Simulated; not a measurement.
Given:

```
BaZr2BeO6
1.0
    5.88105     0.00000     0.00000
    0.00000     5.88105     0.00000
    0.00000     0.00000     4.15962
Be Ba Zr O
1 1 2 6
Cartesian
  0.00000   0.00000   0.00000
  2.94053   2.94053   0.00000
  2.94053   0.00000   2.07981
  0.00000   2.94053   2.07981
  4.42329   1.45776   2.07981
  1.45776   4.42329   2.07981
  2.94053   0.00000   0.00000
  0.00000   2.94053   0.00000
  4.42329   4.42329   2.07981
  1.45776   1.45776   2.07981
```

No spin polarisation. The cell is hypothetical: Be sits on a Ba site of the perovskite, and symmetry holds it at the centre.

The values are results of plane-wave PAW DFT at the PBE level (unnamed code 420 eV), no spin-orbit coupling, not measurements. k-mesh 6×6×8 (Γ-centred); smearing 0.05 eV (Fermi–Dirac).

### Question
Predict the band gap and gap character.

### Answer
* **Band gap**: 0.20 eV
* **Gap character (in this cell's own zone, which can be folded)**: indirect, A → Γ

Each cell is one ordered arrangement of few atoms, which overstates ordering effects compared with a random alloy. The nearest Be–O distance is 2.93 Å, far longer than a normal Be–O bond, so Be would probably move off-centre if symmetry were broken, and the gap could then differ greatly. The gap belongs to this symmetric cell, not to a known material. No phonon test of stability was made. The cell was made from BaZrO3 by this change: x(Be) = 0.5, 10 atoms, P4/mmm. The zero or small gap of BaZr2BeO6 can change with the level of theory.
